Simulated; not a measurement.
Al2O3: Al → V

Take Al2O3 in the corundum structure (space group R-3c, No. 167; a = 4.759 Å, c = 12.995 Å (hexagonal axes)) as the base.

It is then changed as follows: V takes the place of Al on all its sites, then cell and atoms are relaxed.

Method: r2SCAN/PAW, no spin-orbit coupling. k-mesh 11×11×11 (Γ-centred); smearing 0.05 eV (Fermi–Dirac), for the changed cell.

The volume per atom grows by 1.507 Å³ to 10.00 Å³ and the lattice parameter a increases by 0.214 Å (4.759 Å → 4.973 Å). The c/a ratio increases by 0.086, from 2.731 to 2.817 and the space group stays R-3c (No. 167). The shortest interatomic distance goes up by 0.114 Å, from 1.856 Å to 1.970 Å and the band gap changes from 7.14 eV to zero. The magnetic state changes from not spin-polarised to ferromagnetic and the largest site moment goes from zero to 1.54 μB.

Final structure:

```
V2O3
1.0
    2.48664     1.43566     4.66976
   -2.48664     1.43566     4.66976
    0.00000    -2.87132     4.66976
V O
4 6
Direct
  0.34742   0.34742   0.34742
  0.15258   0.15258   0.15258
  0.65258   0.65258   0.65258
  0.84742   0.84742   0.84742
  0.56173   0.93827   0.25000
  0.25000   0.56173   0.93827
  0.93827   0.25000   0.56173
  0.43827   0.06173   0.75000
  0.75000   0.43827   0.06173
  0.06173   0.75000   0.43827
```

The magnetic state is the one reached from the starting moments; the real material's order can differ, and small cells can't hold many antiferromagnetic ones. Whether these cells are dynamically stable was not tested. No Hubbard U is applied, and correlation can decide whether such a compound is a metal.
